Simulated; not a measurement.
**What each level gives and costs: PdI2 (Pnnm, 6 atoms in the cell)**

```
CELL_PARAMETERS angstrom
      6.92245     0.00000     0.00000
      0.00000     7.89604     0.00000
      0.00000     0.00000     3.84056
ATOMIC_POSITIONS crystal
  Pd 0.00000 0.00000 0.00000
  Pd 0.50000 0.50000 0.50000
  I  0.30319 0.35933 0.00000
  I  0.69681 0.64067 0.00000
  I  0.80319 0.14067 0.50000
  I  0.19681 0.85933 0.50000
```

Program: an electronic-structure code, default PAW files made with PBE; each row names its functional.

Base settings: basis.ecutwfc = 420 eV; kpoints.mp_grid.grid = 2 2 3; hamiltonian.xc = hse06; hamiltonian.pseudopotentials = {kind: paw} (the program's default PAW files); scf.occupations.method = fixed.

Differences are taken from HSE06, a reference of convenience: it is no measurement, and no ranking of the functionals follows.

Core times come from one kind of shared machine and are given to one figure; runs under 30 s give none.

The starting cell comes from a database of computed structures (which also holds hypothetical and non-ambient phases and stackings), without a prior relaxation at this level. Its lattice was rescaled by a random factor within 2.5 % of one. Spin-orbit coupling is off. The program's pressure includes its estimate of the finite-basis (Pulay) stress. Another mesh or the band path of this cell gives a smaller gap, so this value is not converged in the mesh.

| level | gap on the mesh less reference (eV) | pressure less reference (GPa) | largest difference in the force on any atom (eV/Å) | core time / reference (rough) |
|---|---|---|---|---|
| PBEsol | -1.071 | -1.45 | 0.056 | – |
| PBE0 | 0.716 | -0.01 | 0.003 | 1 |
| HSE06 | 0.000 | 0.00 | 0.000 | 1 |

PBEsol ran in under 30 s, against roughly 200 s for HSE06.

Keys are those of the program.
